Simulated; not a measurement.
The reference is LaF3 (space group P6_3/mmc, No. 194; a = 4.1293 Å, c = 7.2869 Å), an idealised high-symmetry form of the tysonite structure; LaF3 itself is trigonal (P-3c1) at ambient conditions. Axes: x lies along a and z along c of the hexagonal cell.

The change: uniaxial stress, 8 GPa compression along z, with the cell and atoms free to relax against it.

Levels (PAW): PBEsol (420 eV, without spin-orbit coupling); r2SCAN (500 eV, without spin-orbit coupling); HSE06 (420 eV, no spin-orbit coupling).

At the geometry relaxed with PBEsol, these levels gave the following band gaps, in shuffled order: (a) 9.53 eV, (b) 6.07 eV, (c) 6.93 eV.

Match each gap to its level.

(a) HSE06; (b) PBEsol; (c) r2SCAN.

Single points use the geometry relaxed with PBEsol. The hybrid gap comes from the SCF mesh plus the semilocal run's edge points and a few special points and is an upper bound. Load acts through the strain it causes; cell and atoms are relaxed under it. Stability under load was not tested beyond the relaxation.
